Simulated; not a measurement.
**Effect of tensor shear ε_yz = +3.35 % on VN**

Start from VN in the rock salt structure (space group Fm-3m, No. 225; a = 4.103 Å; weakly magnetic (sensitive to the mesh)). Axes: x, y, z lie along the cube axes.

Modification: a pure shear with ε_yz = ε_zy = 0.0335; the atoms relax in the strained cell.

Computed with an electronic-structure code, r2SCAN, PAW, cutoff 500 eV, no spin-orbit coupling. Settings: 19×19×19 k-points, 0.05 eV Fermi–Dirac smearing.

* **Space group**: Immm (No. 71) (base Fm-3m (No. 225))
* **Shortest interatomic distance**: 2.051 Å (base 2.051 Å)
* **Energy relative to the base (free energy F)**: +11 meV/atom
* **Band gap**: zero (base zero)
* **Magnetic state**: ferromagnetic (base weakly magnetic (sensitive to the mesh))
* **Stress (xx, yy, zz, yz, xz, xy; compression positive)**: (0.8, 5.2, 5.2, -5.2, 0.0, 0.0) GPa (rough)

Final structure:

```
VN
1.0
    0.00000     2.12016     2.12016
    2.05144     0.06872     2.05144
    2.05144     2.05144     0.06872
N V
1 1
Direct
  0.00000   0.00000   0.00000
  0.50000   0.50000   0.50000
```

Other magnetic orders, which the real material may have, were not ruled out. Without a gap, meshes like the base's 19×19×19 leave anisotropic stresses uncertain by several tenths of a GPa, and small strain energies with them. No phonon test of stability was made. Seeded moments were not kept for the base.
